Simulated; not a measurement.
Subject: the energy of configuration A over configuration B. The value is E(A) − E(B).

Cell A: a periodic stack of composition Al14Ga8As9, 4.18 g/cm³, strained in plane, with a, b and their angle held at those of Al (fcc, Fm-3m); spin state with PBE: run without spin, k-point mesh 9×9×1.
```xyz
31
Lattice="4.0411 0.0000 0.0012 0.0000 4.0411 -0.0012 2.0317 -2.0317 39.1529" Properties=species:S:1:pos:R:3 pbc="T T T"
As     0.0036    -0.0020    -0.0667
Al     2.0236    -0.0038     1.4497
As     2.0239     2.0172     2.8788
Ga     4.0439     2.0173     4.3359
As     4.0441    -0.0028     5.7776
Ga     2.0233    -0.0038     7.2212
As     2.0240     2.0170     8.6624
Ga     4.0441     2.0168    10.1060
As     4.0443    -0.0034    11.5490
Ga     2.0233    -0.0036    12.9908
As     2.0236     2.0174    14.4332
Ga     4.0439     2.0167    15.8755
As     4.0449    -0.0036    17.3203
Ga     2.0239    -0.0037    18.7608
As     2.0238     2.0173    20.2168
Al     4.0439     2.0170    21.6470
As     4.0457    -0.0029    23.1635
Ga     2.0266    -0.0083    24.9684
Al     4.0497     2.0130    25.1943
Al     4.0498    -0.0081    27.1725
Al     2.0296     2.0120    27.0590
Al     2.0294    -0.0083    29.1076
Al     4.0499     2.0123    29.1146
Al     4.0502    -0.0085    31.1402
Al     2.0298     2.0119    31.1083
Al     2.0300    -0.0089    33.1409
Al     4.0506     2.0116    33.1339
Al     4.0503    -0.0087    35.1895
Al     2.0302     2.0115    35.0761
Ga     2.0299    -0.0117    37.2801
Al     4.0512     2.0114    37.0542
```

Cell B: a periodic stack of composition Al14Ga8As9, 4.19 g/cm³, strained in plane, with a, b and their angle held at those of Al (fcc, Fm-3m); spin state with PBE: run without spin, k-point mesh 9×9×1.
```
CELL_PARAMETERS angstrom
      4.04111     0.00000     0.00084
      0.00000     4.04111    -0.00084
      2.02858    -2.02858    39.06716
ATOMIC_POSITIONS crystal
  As 0.00314 0.99716 0.99508
  Ga 0.48242 0.01728 0.03609
  As 0.46403 0.53602 0.07324
  Ga 0.94526 0.55470 0.11042
  As 0.92662 0.07328 0.14729
  Ga 0.40805 0.09174 0.18425
  As 0.38970 0.61030 0.22114
  Ga 0.87108 0.62880 0.25805
  As 0.85243 0.14738 0.29495
  Ga 0.33385 0.16603 0.33184
  As 0.31535 0.68465 0.36876
  Ga 0.79679 0.70300 0.40564
  As 0.77833 0.22157 0.44261
  Ga 0.25975 0.24021 0.47948
  As 0.24107 0.75898 0.51666
  Ga 0.72233 0.77737 0.55380
  As 0.70221 0.29809 0.59482
  Al 0.18051 0.31925 0.63849
  Al 0.67797 0.82223 0.64418
  Al 0.65316 0.34694 0.69362
  Al 0.15461 0.84541 0.69078
  Al 0.12832 0.37179 0.74335
  Al 0.62831 0.87181 0.74340
  Al 0.60235 0.39785 0.79544
  Al 0.10290 0.89730 0.79446
  Al 0.07684 0.42327 0.84655
  Al 0.57686 0.92326 0.84650
  Al 0.55046 0.44956 0.89912
  Al 0.05199 0.94811 0.89628
  Al 0.02430 0.47546 0.95141
  Al 0.52728 0.97292 0.94572
```

Computed with an electronic-structure code (plane waves, PAW), the program's default PAW set, cutoff 420 eV, 500 eV for r2SCAN. The structures are at rest with PBE, within the held lattices; other levels are single points on them. Neutral cells; Fermi-Dirac smearing of at most 0.10 eV in the solids, energies taken to zero width. The lattices are those relaxed with PBE or held as stated, so at other levels the solids can be strained, which adds to the spread. Larger cells are relaxed from a start prepared with the learned potential CHGNet, on a coarser mesh till forces fall under 0.03 eV/Å, which some starts already meet. A dispersion term (D3(BJ), or D4 for r2SCAN) was computed beside these levels and is taken off wherever the name lacks it. The PAW files were made for PBE and serve at the other functionals too. Space groups of crystals are read within 0.01 Å. No zero-point or thermal terms. Cells are local rest points, mostly with their start's symmetry. No correction for cell size. Cell A has symmetry I-4m2 within 0.02 Å and got no random move, so less symmetric positions, which may lie lower, weren't tried. Cell B has symmetry I-4m2 within 0.02 Å and got no random move, so less symmetric positions, which may lie lower, weren't tried.

Levels: PBE, PBE+D3(BJ), LDA, RPBE, r2SCAN, r2SCAN+D4.

Task: Say for each level which of the two is the more stable.

Result: B: PBE (0.08), PBE+D3(BJ) (0.11), RPBE (0.13), r2SCAN (0.13), r2SCAN+D4 (0.13); too close to call: LDA (-0.02) (values in eV; within 0.05 eV of zero counts as too close to call). The levels shown span 0.15 eV, from LDA (-0.02) to RPBE (0.13).

The program is a code for electronic structure.
